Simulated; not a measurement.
Consider Ge$_{2}$Sb$_{2}$Te$_{5}$ (space group P-3m1, No. 164; a = 4.2232 Å, c = 16.8708 Å). Axes: x lies along a and z along c of the hexagonal cell.

Calculations: DFT with PBEsol, PAW potentials and a 420 eV plane-wave cutoff, no spin-orbit coupling.

Strains are applied to the cell and any free atomic positions relax; under biaxial strain the out-of-plane vector relaxes too.

One change was made to it. Results:

| quantity | base | after |
|---|---|---|
| shortest interatomic distance | 2.948 Å | 2.929 Å |
| band gap | 0.14 eV | zero |
| pressure (mean of the normal stresses, compression positive) | 0.0 GPa | 0.9 GPa |

**Question.** Name the change that was made.
(A) strain tensor (xx, yy, zz, yz, xz, xy) = (+1.48, +0.79, −0.25, +0.11, −0.51, −0.42) %
(B) biaxial strain −0.89 %, plane normal [001], relaxed out of plane
(C) isotropic strain +0.62 %
(D) biaxial strain −1.51 %, plane normal [001], relaxed out of plane
(E) isotropic strain +1.42 %

**Answer.** D, biaxial strain −1.51 %, plane normal [001], relaxed out of plane. For comparison, the band gap in the other runs: biaxial strain −0.89 %, plane normal [001], relaxed out of plane gives 0.10 eV; strain tensor (xx, yy, zz, yz, xz, xy) = (+1.48, +0.79, −0.25, +0.11, −0.51, −0.42) % gives 0.16 eV; isotropic strain +0.62 % gives 0.22 eV; isotropic strain +1.42 % gives 0.33 eV.

A case with no gap was solved on a k-mesh chosen for an insulator, which is coarse for it. Spin-orbit coupling, missing from the scalar runs, can matter with Sb and Te. Whether these cells are dynamically stable was not tested. The final runs are not spin-polarised. A zero or small gap of Ge2Sb2Te5 can be the functional's error rather than a property of the material.
